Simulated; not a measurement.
The starting structures come from a database of crystals and need not be the phases stable at ambient conditions.

 Where the default PAW files enter, the runs use the earlier of the program's two default sets.

Consider the following.

```
CELL_PARAMETERS angstrom
      4.00239     0.00000     0.00000
     -2.00120     3.46617     0.00000
      0.00000     0.00000     6.57780
ATOMIC_POSITIONS crystal
  Al 0.33333 0.66667 0.00068
  Al 0.66667 0.33333 0.50068
  As 0.33333 0.66667 0.37532
  As 0.66667 0.33333 0.87532
```

Space group of this cell: P6_3mc, wurtzite. The cell is taken as given.

All values below come from PBEsol (plane waves, PAW).

The current runs along the normal of the first two printed vectors; no spin-orbit coupling. Scaled by the factor s: the length along the current (ions clamped). Meshes 12×12×6 and 12×12 across the current in all rows.

```csv
s,mean pressure (GPa),slowest mid-gap decay constant κ (1/Å)
0.97,2.5,?
1.00,0.1,0.108
1.03,-1.9,0.094
```

Problem. Take the slope of the slowest mid-gap decay constant κ against ln s from the two given rows, extrapolate to s = 0.97, and say what the run there gives.

Solution. Slope = (0.094 − 0.108) / ln 1.03 = -0.474 1/Å. The line gives 0.108 + (-0.474) × ln 0.97 = 0.122 1/Å. The run gives 0.118 1/Å, 0.004 1/Å under the line, 31 % of the predicted step.
